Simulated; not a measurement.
BaZrO3: response to strain

Base system: BaZrO3 in the cubic perovskite structure (space group Pm-3m, No. 221).

```
CELL_PARAMETERS angstrom
      4.18064     0.00000     0.00000
      0.00000     4.18064     0.00000
      0.00000     0.00000     4.18064
ATOMIC_POSITIONS crystal
  Ba 0.00000 0.00000 0.00000
  Zr 0.50000 0.50000 0.50000
  O  0.50000 0.00000 0.50000
  O  0.00000 0.50000 0.50000
  O  0.50000 0.50000 0.00000
```

Cartesian axes are those of the cell as printed.

Strains are applied to the cell and any free atomic positions relax; under biaxial strain the out-of-plane vector relaxes too.

Computed with an electronic-structure code, PBEsol, PAW, cutoff 420 eV, no spin-orbit coupling.

Candidates:
(a) biaxial strain −1.20 %, plane normal [001], relaxed out of plane
(b) biaxial strain −1.80 %, plane normal [001], relaxed out of plane
(c) biaxial strain −3.00 %, plane normal [001], relaxed out of plane
(d) biaxial strain −2.40 %, plane normal [001], relaxed out of plane

Notes on the quantities. energy relative to the base: free energy F.

Task: Order them by energy relative to the base, highest first.

Result: (c) biaxial strain −3.00 %, plane normal [001], relaxed out of plane (+33 meV/atom), (d) biaxial strain −2.40 %, plane normal [001], relaxed out of plane (+21 meV/atom), (b) biaxial strain −1.80 %, plane normal [001], relaxed out of plane (+11 meV/atom), (a) biaxial strain −1.20 %, plane normal [001], relaxed out of plane (+4.9 meV/atom)

No phonon test of stability was made.
